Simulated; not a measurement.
## A computed series for KBr: thickness series

The reference is KBr in the rock salt structure (space group Fm-3m, No. 225).

```yaml
crystal:
  lattice:
    - [0.00000, 3.35276, 3.35276]
    - [3.35276, 0.00000, 3.35276]
    - [3.35276, 3.35276, 0.00000]
  atoms:
    - { symbol: K, position: [0.00000, 0.00000, 0.00000] }
    - { symbol: Br, position: [0.50000, 0.50000, 0.50000] }
```

Cartesian axes are those of the cell as printed.

Free-standing slabs (2 atom(s) a layer) normal to the z axis with 15 Å of vacuum; in-plane cell held at bulk.

Levels (PAW): PBE (420 eV, without spin-orbit coupling); PBEsol (420 eV, scalar-relativistic without spin-orbit coupling).

The base cell above is that of PBE; each level relaxes its own structures.

| case | shift of the gap caused by the change, PBE | shift of the gap caused by the change, PBEsol |
|---|---|---|
| 1 layer | -0.13 eV | +0.04 eV |
| 2 layers | +0.05 eV | +0.13 eV |
| 3 layers | +0.01 eV | +0.08 eV |
| 4 layers | +0.01 eV | +0.06 eV |
| 5 layers | +0.01 eV | +0.05 eV |
| 6 layers | 0.00 eV | +0.04 eV |
| 7 layers | 0.00 eV | +0.03 eV |

PBE lies below PBEsol in every row, by 0.03 eV to 0.16 eV. They disagree on the order of 7 layers and 1 layer.

Whether these cells are dynamically stable was not tested.
